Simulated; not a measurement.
A periodic cell of InAs (zinc blende) whose third vector is tilted, so that it holds one planar fault; atoms relaxed along the normal.

```xyz
12
Lattice="4.3745 0.0000 0.0000 0.0000 4.3745 0.0000 2.5518 0.0000 18.5596" Properties=species:S:1:pos:R:3 pbc="T T T"
In     0.0000     0.0000    17.9844
As     0.0000     2.1873     0.5738
In     2.1873     2.1873     2.3080
As     2.1873     0.0000     3.8801
In     0.0000     0.0000     5.4225
As     0.0000     2.1873     6.9658
In     2.1873     2.1873     8.5083
As     2.1873     0.0000    10.0478
In     0.0000     0.0000    11.5917
As     0.0000     2.1873    13.1315
In     2.1873     2.1873    14.6836
As     2.1873     0.0000    16.2600
```

k-points: Γ-centred 6×6×2 mesh; occupations: Fermi-Dirac, 0.050 eV; spin polarisation not allowed. Scalar-relativistic, no spin-orbit coupling.

Task: By how much is the crystal slipped, and what fault energy does the program with PBE give against the unslipped cell?

Result: On the {100} plane the upper crystal moved by 7/12 of 1/2<110>, a shift of (2.55, 0.00) Å; the fault energy is 1190 mJ/m² at the held height of the stack.
